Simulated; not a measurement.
Structure of liquid or glassy (it is in mid-quench) Si₂₄O₄₈Ag (periodic cell): The frame is taken from the quench, at a set temperature of 2537 K (mean kinetic temperature of the ramp that ends there 2845 K), run with the CHGNet potential and a short-range wall. O atoms were pushed apart under 1.9 Å during the dynamics, to hinder bonds among them. The volume is set by the preparation, not predicted. It is a model cell: composition and starting density were chosen by hand, and all elements were melted together. Levels lie close to the Fermi energy in this frame, and no moments were tried. The stretch lasted under a few ps.

```yaml
crystal:
  lattice:
    - [10.33998, 0.00000, 0.00000]
    - [0.00000, 10.33998, 0.00000]
    - [0.00000, 0.00000, 10.33998]
  atoms:
    - { symbol: Si, position: [0.91625, 0.56407, 0.99667] }
    - { symbol: Si, position: [0.50718, 0.02331, 0.02855] }
    - { symbol: Si, position: [0.16736, 0.93789, 0.48827] }
    - { symbol: Si, position: [0.31888, 0.62343, 0.33417] }
    - { symbol: Si, position: [0.14411, 0.22300, 0.49588] }
    - { symbol: Si, position: [0.48038, 0.61757, 0.77867] }
    - { symbol: Si, position: [0.36388, 0.22019, 0.97082] }
    - { symbol: Si, position: [0.00210, 0.43541, 0.36483] }
    - { symbol: Si, position: [0.61755, 0.20773, 0.77920] }
    - { symbol: Si, position: [0.30774, 0.85152, 0.13255] }
    - { symbol: Si, position: [0.85616, 0.85907, 0.90828] }
    - { symbol: Si, position: [0.76196, 0.04177, 0.13029] }
    - { symbol: Si, position: [0.88089, 0.63855, 0.58751] }
    - { symbol: Si, position: [0.13229, 0.30009, 0.78650] }
    - { symbol: Si, position: [0.02559, 0.70565, 0.37751] }
    - { symbol: Si, position: [0.64530, 0.48969, 0.68289] }
    - { symbol: Si, position: [0.88202, 0.27620, 0.93061] }
    - { symbol: Si, position: [0.17336, 0.57145, 0.85279] }
    - { symbol: Si, position: [0.44356, 0.83624, 0.49759] }
    - { symbol: Si, position: [0.57176, 0.93142, 0.74646] }
    - { symbol: Si, position: [0.06726, 0.81889, 0.74140] }
    - { symbol: Si, position: [0.26412, 0.34263, 0.25604] }
    - { symbol: Si, position: [0.71541, 0.79216, 0.35815] }
    - { symbol: Si, position: [0.82073, 0.56252, 0.24314] }
    - { symbol: O, position: [0.01260, 0.23108, 0.84421] }
    - { symbol: O, position: [0.35437, 0.06613, 0.00281] }
    - { symbol: O, position: [0.60953, 0.33236, 0.68157] }
    - { symbol: O, position: [0.25805, 0.29245, 0.41266] }
    - { symbol: O, position: [0.18714, 0.71608, 0.77935] }
    - { symbol: O, position: [0.16802, 0.91159, 0.15138] }
    - { symbol: O, position: [0.62638, 0.56637, 0.84314] }
    - { symbol: O, position: [0.84644, 0.17091, 0.05078] }
    - { symbol: O, position: [0.87953, 0.70205, 0.92981] }
    - { symbol: O, position: [0.56362, 0.09038, 0.70950] }
    - { symbol: O, position: [0.49096, 0.77228, 0.79559] }
    - { symbol: O, position: [0.58183, 0.85199, 0.42406] }
    - { symbol: O, position: [0.33330, 0.28849, 0.12857] }
    - { symbol: O, position: [0.80026, 0.55424, 0.10663] }
    - { symbol: O, position: [0.10394, 0.42372, 0.23285] }
    - { symbol: O, position: [0.30356, 0.87750, 0.41698] }
    - { symbol: O, position: [0.49344, 0.24556, 0.90207] }
    - { symbol: O, position: [0.16014, 0.45151, 0.75243] }
    - { symbol: O, position: [0.74773, 0.91897, 0.23219] }
    - { symbol: O, position: [0.44728, 0.91910, 0.12357] }
    - { symbol: O, position: [0.05151, 0.85882, 0.40394] }
    - { symbol: O, position: [0.43111, 0.92213, 0.62513] }
    - { symbol: O, position: [0.16998, 0.63926, 0.38219] }
    - { symbol: O, position: [0.50540, 0.55922, 0.64884] }
    - { symbol: O, position: [0.78096, 0.52704, 0.60658] }
    - { symbol: O, position: [0.24464, 0.26272, 0.88697] }
    - { symbol: O, position: [0.39488, 0.67619, 0.47225] }
    - { symbol: O, position: [0.85993, 0.43622, 0.31642] }
    - { symbol: O, position: [0.73781, 0.89059, 0.79357] }
    - { symbol: O, position: [0.78848, 0.76393, 0.48696] }
    - { symbol: O, position: [0.57362, 0.00591, 0.90193] }
    - { symbol: O, position: [0.69625, 0.64876, 0.28728] }
    - { symbol: O, position: [0.92893, 0.66099, 0.28617] }
    - { symbol: O, position: [0.36083, 0.46367, 0.29664] }
    - { symbol: O, position: [0.35258, 0.71652, 0.21627] }
    - { symbol: O, position: [0.10038, 0.08485, 0.45158] }
    - { symbol: O, position: [0.99864, 0.31624, 0.48387] }
    - { symbol: O, position: [0.85620, 0.94594, 0.04412] }
    - { symbol: O, position: [0.35387, 0.55572, 0.85778] }
    - { symbol: O, position: [0.07999, 0.57289, 0.98352] }
    - { symbol: O, position: [0.62863, 0.10080, 0.10739] }
    - { symbol: O, position: [0.95371, 0.71075, 0.68613] }
    - { symbol: O, position: [0.18369, 0.20648, 0.65318] }
    - { symbol: O, position: [0.76396, 0.21242, 0.85175] }
    - { symbol: O, position: [0.86481, 0.43363, 0.91618] }
    - { symbol: O, position: [0.99829, 0.91131, 0.83972] }
    - { symbol: O, position: [0.01558, 0.61183, 0.50627] }
    - { symbol: O, position: [0.14317, 0.88176, 0.61230] }
    - { symbol: Ag, position: [0.06933, 0.17447, 0.10712] }
```

Method: PBE, scalar-relativistic without spin-orbit coupling (plane waves to 420 eV, PAW). Sampling: the zone centre alone; Fermi-Dirac width 0.1 eV; no spin polarisation, though the count of electrons is odd. One k-point is coarse where levels lie close to the Fermi energy, as here: forces can move by some tenths of an eV/Å on a denser mesh.

**Question.** What static pressure (without the ions' kinetic part) does the frame have on this sampling and cutoff?

**Answer.** 2.63 GPa

**Question.** Which atoms bear the largest forces, and how large is the r.m.s. force component?

**Answer.** O72 (12.02 eV/Å along [-0.19, -0.25, 0.95]), Si15 (11.97 eV/Å along [0.77, 0.44, 0.46]), Si3 (11.71 eV/Å along [0.06, 0.19, -0.98]), O38 (9.84 eV/Å along [0.09, -0.12, -0.99]), Si24 (9.09 eV/Å along [-0.40, 0.31, 0.86]), Si6 (8.93 eV/Å along [-0.11, 0.35, 0.93]), O66 (7.94 eV/Å along [0.32, 0.57, 0.76]), O48 (7.79 eV/Å along [0.20, -0.39, -0.90]). The r.m.s. component is 2.73 eV/Å.
